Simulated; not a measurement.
**Element substitutions in Ge2Sb2Te5**

The reference is Ge₂Sb₂Te₅ (space group Cm, No. 8; a = 13.363 Å, b = 5.999 Å, c = 9.432 Å, α = γ = 90.00°, β = 134.61°; a cell from a computed database, its experimental status unchecked).

Each row replaces one element on all its sites; cell and atoms are relaxed.

Calculations: unnamed code, PBEsol, PAW, cutoff 420 eV, scalar-relativistic without spin-orbit coupling.

```tsv
case	density	shortest interatomic distance
base	6.34 g/cm³	2.746 Å
Te → S	4.49 g/cm³	2.436 Å
Te → Sn	7.16 g/cm³	2.863 Å
Te → Se	5.75 g/cm³	2.560 Å
```

No phonon test of stability was made. As relaxed here, Ge2Sb2S5, Sn5Ge2Sb2 and Ge2Sb2Se5 are hypothetical phases, not in the database extracts checked. The final runs are not spin-polarised. Sn5Ge2Sb2 changed shape or symmetry markedly on relaxing and may have left the parent's structure type.
